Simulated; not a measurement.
A 64-atom cell of (Ga,In)As started in the zinc blende structure, site fractions Ga 0.875, In 0.125, short-range order 0.00 among the nearest mixed sites of the first mixed sublattice (0 is random, a negative value favours unlike neighbours), space group P1 at the end. The mixed sublattice has 32 sites.

The mixing enthalpy is taken against the end members in the zinc blende type, relaxed in the same cell and mesh.

Calculation: PBE (plane waves to 420 eV, PAW). Spin–orbit coupling is left out; PBE gaps are too small against experiment. Its k-point mesh 2×2×2 shifted by 0.5, 0.5, 0.5, Fermi–Dirac width 0.01 eV.

| cell | energy at zero smearing (eV) |
|---|---|
| GaAs | -276475.429 |
| InAs | -334542.910 |
| Ga7InAs8 | -283733.370 |

Task: Work out the mixing enthalpy per mixed site and the interaction parameter Ω of a regular solution.

Result: With x = 4/32 of the second end member, ΔH = [-283733.370 − 28/32 × (-276475.429) − 4/32 × (-334542.910)] / 32 = 15.4 meV against the separate end members. Ω = ΔH / x(1 − x) = 141 meV, which puts the top of the miscibility gap of this model at Ω / 2k = 820 K.
